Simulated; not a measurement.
SnTe: response to strain

Consider SnTe in the rock salt structure (space group Fm-3m, No. 225; a = 6.4093 Å). Axes: x, y, z lie along the cube axes.

Strains are applied to the cell and any free atomic positions relax.

Level of theory: PBE (plane waves to 420 eV, PAW, no spin-orbit coupling).

Notes on the quantities. pressure: mean of the normal stresses, compression positive; energy relative to the base: free energy F.

```json
[
 {"variant": "base", "volume per atom": "32.91 Å³", "pressure": "0.0 GPa", "energy relative to the base": "0 meV/atom"},
 {"variant": "uniaxial strain ε_zz = −2.00 %", "volume per atom": "32.25 Å³", "pressure": "0.9 GPa", "energy relative to the base": "+5.2 meV/atom"},
 {"variant": "uniaxial strain ε_zz = −1.50 %", "volume per atom": "32.42 Å³", "pressure": "0.7 GPa", "energy relative to the base": "+2.8 meV/atom"},
 {"variant": "uniaxial strain ε_zz = −1.00 %", "volume per atom": "32.58 Å³", "pressure": "0.4 GPa", "energy relative to the base": "+1.2 meV/atom"},
 {"variant": "uniaxial strain ε_zz = −0.50 %", "volume per atom": "32.75 Å³", "pressure": "0.2 GPa", "energy relative to the base": "+0.3 meV/atom"},
 {"variant": "uniaxial strain ε_zz = +0.50 %", "volume per atom": "33.08 Å³", "pressure": "-0.19 GPa", "energy relative to the base": "+0.3 meV/atom"},
 {"variant": "uniaxial strain ε_zz = +1.50 %", "volume per atom": "33.40 Å³", "pressure": "-0.55 GPa", "energy relative to the base": "+2.5 meV/atom"},
 {"variant": "uniaxial strain ε_zz = +2.00 %", "volume per atom": "33.57 Å³", "pressure": "…", "energy relative to the base": "…"},
 {"variant": "uniaxial strain ε_zz = +2.50 %", "volume per atom": "33.73 Å³", "pressure": "-0.87 GPa", "energy relative to the base": "+6.6 meV/atom"},
 {"variant": "uniaxial strain ε_zz = +3.00 %", "volume per atom": "33.90 Å³", "pressure": "-1.02 GPa", "energy relative to the base": "+9.3 meV/atom"}
]
```

Task: What belongs in the blanks?

Result: 
- uniaxial strain ε_zz = +2.00 %, pressure: -0.72 GPa
- uniaxial strain ε_zz = +2.00 %, energy relative to the base: +4.3 meV/atom

No phonon test of stability was made. All final runs are without spin polarisation.

The program is an electronic-structure code.
